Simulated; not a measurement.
## beta Ga2O3: the defect F on the O site

The numbers are results of PBE, PAW (plane waves to 420 eV), not measurements. The supercell holds 160 host sites (1×4×2 repeats of a cell of 20 atoms), with a Γ-point k-point sampling for the final energies. Site at the start: the O(2) site. Charged cells carry a point-charge image correction with potential alignment at far atoms. Dielectric constants: PBE linear response of the host. Host gap at this level: 2.01 eV. Zone-centre sampling of a cell this small can put levels off by half an eV or more. Levels are measured in PBE's own, too narrow, gap. Spin–orbit coupling is left out. Each state is the lowest found from its start.

Charges with a result: +1, 0, −1. Others weren't obtained, and one of them could lie lower, also by skipping a charge.

| charge | moment (μB) | point group | largest move off a lattice site (Å) | image correction with alignment (eV) |
|---|---|---|---|---|
| +1 | not spin-polarised | Cs | 0.23 | 0.13 |
| 0* | quenched | – | 0.23 | – |
| −1* | not spin-polarised | Cs | 0.22 | – |

* At this level the carrier isn't localised at the defect: at charge 0 electrons occupy the conduction band; at charge −1 electrons occupy the conduction band. Such a state is shallow or no state of the defect, and this cell gives it no level.

Point groups are those of the whole cell at tolerances of 0.03 and 0.1 Å ("near" where only the looser one holds); none is given for unsettled states.

Starting moments that weren't kept: charge 0 began with 1 μB and ended with 0.0.

No other site or start that was run ended lower by more than 0.1 eV.

Flagged in the runs: a host whose relaxation on this sampling wasn't shown to rest, zone-centre sampling.
